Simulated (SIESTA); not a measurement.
## Several settings converged on a (100) slab of CdS (cut from a parent of space group no. 186; 12 atoms in the cell)

```
CELL_PARAMETERS angstrom
      4.15242     0.00000     0.00000
      0.00000     6.74016     0.00000
      0.00000     0.00000    23.58960
ATOMIC_POSITIONS crystal
  Cd 0.00000 0.00000 0.39837
  Cd 0.00000 0.50000 0.29674
  S  0.00000 0.37700 0.39837
  S  0.00000 0.87700 0.29674
  Cd 0.50000 0.00000 0.55081
  Cd 0.50000 0.50000 0.44919
  S  0.50000 0.37700 0.55081
  S  0.50000 0.87700 0.44919
  Cd 0.00000 0.00000 0.70326
  Cd 0.00000 0.50000 0.60163
  S  0.00000 0.37700 0.70326
  S  0.00000 0.87700 0.60163
```

Base method: GGA PBEsol, numerical atomic orbitals DZP, PseudoDojo PBEsol standard norm-conserving potentials (rewritten from UPF to PSML) (SIESTA).

Base settings: XC.functional = GGA; XC.authors = PBEsol; potentials = PseudoDojo PBEsol standard; PAO.BasisSize = DZP; PAO.EnergyShift = 0.01 Ry; MeshCutoff = 400 Ry; kgrid.MonkhorstPack = 3 2 1; OccupationFunction = FD; ElectronicTemperature = 20 meV; MaxSCFIterations = 150.

**The vacuum**

The mesh stays at the base's, so the ladder's end is converged at best in this setting alone.

Only quantities that move along the ladder and can be compared are tabulated; forces are left out, as grid noise moves with the cell.

```csv
vacuum between outermost atoms (Å),free energy less the last step's (meV/atom)
3.0,-201.41
4.0,-48.15
5.0,-7.35
6.0,-1.77
7.0,-0.70
8.0,-0.26
10.0,-0.04
12.0,0.01
14.0,0.00
17.0,-0.01
20.0,0.00
30.0,0.00
```

Smallest vacuum between outermost atoms (Å) that holds the free energy within 1 meV/atom of the last step, with all finer ones: 7.0; the step before is off by 1.8 meV/atom.

**The k-point mesh**

Only quantities that move along the ladder and can be compared are tabulated.

```tsv
kgrid.MonkhorstPack	free energy less the last step's (meV/atom)	largest difference of a force vector from the last step's (eV/Å)
2 1 1	4.11	0.318
2 2 1	44.26	0.214
3 2 1	2.20	0.089
4 3 1	0.21	0.030
5 3 1	-0.58	0.026
6 4 1	-0.03	0.016
7 4 1	-0.20	0.014
8 5 1	-0.13	0.015
9 6 1	-0.18	0.004
11 7 1	-0.09	0.000
15 9 1	0.02	0.001
20 13 1	0.00	0.000
```

Coarsest kgrid.MonkhorstPack that holds the forces within 0.02 eV/Å of the last step, with all finer ones: 6 4 1; the step before is off by 0.026 eV/Å.

Coarsest kgrid.MonkhorstPack that holds the free energy within 2 meV/atom of the last step, with all finer ones: 4 3 1; the step before is off by 2.2 meV/atom.

**The cutoff of the real-space grid**

The mesh stays at the base's, so the ladder's end is converged at best in this setting alone.

Only quantities that move along the ladder and can be compared are tabulated.

```csv
MeshCutoff,free energy less the last step's (meV/atom),largest difference of a force vector from the last step's (eV/Å)
200 Ry (208 Ry used),-1.85,0.004
240 Ry (249 Ry used),-1.21,0.011
280 Ry (286 Ry used),-0.72,0.014
340 Ry (362 Ry used),-0.42,0.007
400 Ry (401 Ry used),-0.35,0.009
480 Ry (493 Ry used),-0.20,0.009
600 Ry (608 Ry used),-0.09,0.002
800 Ry (831 Ry used),0.00,0.000
```

State of the free energy at the end of the ladder: still drifting one way, by 0.20 meV/atom over the last two steps, so the last step is no safe reference.

Coarsest MeshCutoff that holds the forces within 0.005 eV/Å of the last step, with all finer ones: 600 Ry (608 Ry used); the step before is off by 0.009 eV/Å.

On the base run: the starting cell has typed, rounded lattice constants, without a prior relaxation at this level. The slab is cut from that crystal (wurtzite) between two closely spaced layers, which leaves the outermost atoms with two of their four bonds, not three as in the usual cut of this face. Its faces are unrelaxed. Its lattice was rescaled by up to half a per cent. Spin polarisation is off, though cut faces can carry moments; the slab shows no gap. Values carry the incompleteness of an atom-centred basis. In the base run, forces exceed 1 eV/Å. Without a gap this mesh is coarse (it stands for a supercell whose shortest in-plane vector is 12 Å).

Left out of this page: 1 run of the series outside the window shown, repeating another row's setting, or not comparable.
